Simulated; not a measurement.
The reference is SnS in the GeS type structure (space group Pnma, No. 62; a = 11.1550 Å, b = 3.9998 Å, c = 4.2614 Å).

(Cell as relaxed with PBE-D3(BJ).)

Levels (PAW): PBE-D3(BJ) (420 eV, without spin-orbit coupling); PBEsol-D3(BJ) (420 eV, without spin-orbit coupling).

Each level relaxes its own structure.

```csv
base,PBE-D3(BJ),PBEsol-D3(BJ)
volume per atom,23.77 Å³,22.17 Å³
band gap,0.70 eV,0.30 eV
```

Perturbation: the layers are restacked (one layer a cell, next layer shifted by [1/2, 1/2], start Imm2; a/√3 is a third of the long diagonal of a hexagonal layer's cell, and shifts in brackets are in units of the in-plane vectors) and relaxed. At both levels the cell relaxes to tetragonal I4/mmm: the layers themselves change shape, so the differences from the base are not due to stacking alone.

| quantity | PBE-D3(BJ) | PBEsol-D3(BJ) |
|---|---|---|
| volume per atom | 25.79 Å³ | 24.00 Å³ |
| energy relative to the base (σ→0) (to 0.01 eV only: unlike meshes or grids) | +0.07 eV/atom | +0.09 eV/atom |
| band gap | zero | zero |

PBE-D3(BJ)'s volume per atom lies 1.79 Å³ above PBEsol-D3(BJ)'s (7.5 %); PBE-D3(BJ)'s energy relative to the base lies 0.02 eV/atom below PBEsol-D3(BJ)'s; the two agree on the band gap. Neither level is exact; PBEsol-D3(BJ) is the comparison here, not a measurement.

Whether these cells are dynamically stable was not tested. All final runs are without spin polarisation. The program warned that a D3 coordination switch lies within reach, so dispersion energies are less smooth here. The zero or small gap of SnS can change with the level of theory.
